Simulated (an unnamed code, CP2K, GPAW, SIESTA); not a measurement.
# Code comparison for MoS₂ (P1, 6 atoms in the cell)

Band-structure calculation.

```
CELL_PARAMETERS angstrom
      1.58000    -2.73664     0.00000
      1.58000     2.73664     0.00000
      0.00000     0.00000    12.30000
ATOMIC_POSITIONS crystal
  Mo 0.34278 0.69003 0.25370
  Mo 0.68232 0.34802 0.75017
  S  0.32003 0.66854 0.87488
  S  0.66878 0.31721 0.37656
  S  0.66217 0.33168 0.12156
  S  0.32392 0.64451 0.62313
```

Shared settings, as the unnamed code writes them: kpoints.mp_grid.grid = 5 5 1; scf.occupations.method = fermi_dirac; scf.occupations.width = 0.01 eV. Potentials and cutoffs stand in the table.

```json
[
 {"code": "GPAW", "model": "PBE, GPAW PAW datasets PBE (gpaw-data 1.0.1)", "gap along the path (eV)": "0.87", "smallest direct gap (eV)": "1.61", "cutoff": "600 eV"},
 {"code": "CP2K", "model": "PBE, GPW, DZVP-MOLOPT-SR-GTH basis, GTH-PBE potentials (GTH_POTENTIALS)", "gap along the path (eV)": "0.91", "smallest direct gap (eV)": "1.62", "cutoff": "grid 500 Ry"},
 {"code": "SIESTA", "model": "GGA PBE, numerical atomic orbitals TZP, PseudoDojo PBE standard norm-conserving potentials (rewritten from UPF to PSML)", "gap along the path (eV)": "0.94", "smallest direct gap (eV)": "1.63", "cutoff": "grid 350 Ry"},
 {"code": "unnamed code", "model": "PBE, default PAW files", "gap along the path (eV)": "0.88", "smallest direct gap (eV)": "1.62", "cutoff": "420 eV"}
]
```

The spread over the programs that give each value: gap along the path within 0.07 eV; smallest direct gap within 0.02 eV.

CP2K and SIESTA use small atom-centred bases, whose incompleteness enters pressures, forces and empty levels differently from a plane-wave cutoff.

The starting cell has typed, rounded lattice constants, without a prior relaxation at this level. Its atoms were displaced at random from the sites of space group no. 194.

Left out of this page: Quantum ESPRESSO (not drawn, or without a comparable value); ABINIT (failed or unconverged).

Keys are those of the unnamed code.
